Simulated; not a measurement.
Start from Mg2Sn (space group Fm-3m, No. 225; relaxed with 0.1 eV smearing).

```
CELL_PARAMETERS angstrom
      0.00000     3.40879     3.40879
      3.40879     0.00000     3.40879
      3.40879     3.40879     0.00000
ATOMIC_POSITIONS crystal
  Mg 0.25000 0.25000 0.25000
  Mg 0.75000 0.75000 0.75000
  Sn 0.00000 0.00000 0.00000
```

Cartesian axes are those of the cell as printed.

Computed with PBE, spin-orbit coupling left out.

Strains are applied to the cell and any free atomic positions relax; under biaxial strain the out-of-plane vector relaxes too.

One change was made to it. Results:

```json
[
 {"quantity": "volume per atom", "base": "26.41 Å³", "after": "26.90 Å³"},
 {"quantity": "energy relative to the base (free energy F)", "base": "0 meV/atom", "after": "+2.7 meV/atom"}
]
```

Task: Name the change that was made.
A) biaxial strain −2.50 %, plane normal [001], relaxed out of plane
B) biaxial strain +1.50 %, plane normal [001], relaxed out of plane
C) biaxial strain +2.50 %, plane normal [001], relaxed out of plane
D) biaxial strain +1.00 %, plane normal [001], relaxed out of plane
E) biaxial strain −1.50 %, plane normal [001], relaxed out of plane

Result: B, biaxial strain +1.50 %, plane normal [001], relaxed out of plane. For comparison, the volume per atom in the other runs: biaxial strain −1.50 %, plane normal [001], relaxed out of plane gives 25.90 Å³; biaxial strain +1.00 %, plane normal [001], relaxed out of plane gives 26.74 Å³; biaxial strain +2.50 %, plane normal [001], relaxed out of plane gives 27.23 Å³; biaxial strain −2.50 %, plane normal [001], relaxed out of plane gives 25.56 Å³.

Stability against distortions was not tested.
